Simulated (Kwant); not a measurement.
Computed with Kwant: Hückel tight-binding model, one pz orbital an atom, one spin, coherent transport at 0 K. Conductance is in e²/h.

Device: π system O=Cc1ccccc1 between two chain leads. The π system is taken as planar. Atoms are numbered from 0 in the order of the SMILES. Site energies (eV, carbon 0): [-3.0, 0.0, 0.0, 0.0, 0.0, 0.0, 0.0, 0.0]. Bonds (i, j, β in eV): (0,1,-3) (1,2,-3) (2,3,-3) (3,4,-3) (4,5,-3) (5,6,-3) (6,7,-3) (7,2,-3). Leads: chains of hopping −4.5 eV, joined by −0.6 eV to atoms 1 and 5.

Site energies and bond integrals are typed Hückel values.

Sweep values stay those of the base run.

One input was changed, with this effect: transmission at E = 0 0.00071 → < 1e-12.

Question: Which change was it?
(A) contacts moved from atoms [1, 5] to [1, 3]
(B) contacts moved from atoms [1, 5] to [4, 5]
(C) contacts moved from atoms [1, 5] to [3, 7]
(D) contacts moved from atoms [1, 5] to [3, 4]
(E) contacts moved from atoms [1, 5] to [3, 5]
(F) contacts moved from atoms [1, 5] to [1, 4]

Answer: F, contacts moved from atoms [1, 5] to [1, 4]
